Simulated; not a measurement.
A structure of Cu2ZnGeS4 (kesterite start, 16-atom cell) (held in this type by symmetry, stable or not) off equilibrium:

```yaml
crystal:
  lattice:
    - [5.36000, 0.00000, 0.00000]
    - [0.00000, 5.36000, 0.00000]
    - [0.00000, 0.00000, 10.65000]
  atoms:
    - { symbol: Cu, position: [0.00000, 0.00000, 0.00000] }
    - { symbol: Cu, position: [0.50000, 0.50000, 0.50000] }
    - { symbol: Cu, position: [0.00000, 0.50000, 0.25000] }
    - { symbol: Cu, position: [0.50000, 0.00000, 0.75000] }
    - { symbol: Zn, position: [0.50000, 0.00000, 0.25000] }
    - { symbol: Zn, position: [0.00000, 0.50000, 0.75000] }
    - { symbol: Ge, position: [0.00000, 0.00000, 0.50000] }
    - { symbol: Ge, position: [0.50000, 0.50000, 0.00000] }
    - { symbol: S, position: [0.24300, 0.75600, 0.12800] }
    - { symbol: S, position: [0.74300, 0.25600, 0.62800] }
    - { symbol: S, position: [0.25600, 0.25700, 0.37200] }
    - { symbol: S, position: [0.75600, 0.75700, 0.87200] }
    - { symbol: S, position: [0.25700, 0.74400, 0.62800] }
    - { symbol: S, position: [0.75700, 0.24400, 0.12800] }
    - { symbol: S, position: [0.24400, 0.24300, 0.87200] }
    - { symbol: S, position: [0.74400, 0.74300, 0.37200] }
```

Computed with PBE (plane waves to 420 eV, PAW). Scalar-relativistic, without spin–orbit coupling. Its k-point mesh 4×4×2, Fermi–Dirac width 0.01 eV.

Question: What forces act on the atoms (eV/Å, in the order given), and what is the pressure?

Answer: 
```csv
atom,Fx,Fy,Fz
Cu1,0.000,0.000,0.000
Cu2,0.000,0.000,0.000
Cu3,0.000,0.000,0.000
Cu4,0.000,0.000,0.000
Zn5,0.000,0.000,0.000
Zn6,0.000,0.000,0.000
Ge7,0.000,0.000,0.000
Ge8,0.000,0.000,0.000
S9,0.182,-0.657,-0.567
S10,0.182,-0.657,-0.567
S11,-0.657,-0.182,0.567
S12,-0.657,-0.182,0.567
S13,-0.182,0.657,-0.567
S14,-0.182,0.657,-0.567
S15,0.657,0.182,0.567
S16,0.657,0.182,0.567
```

Pressure: -0.09 GPa.
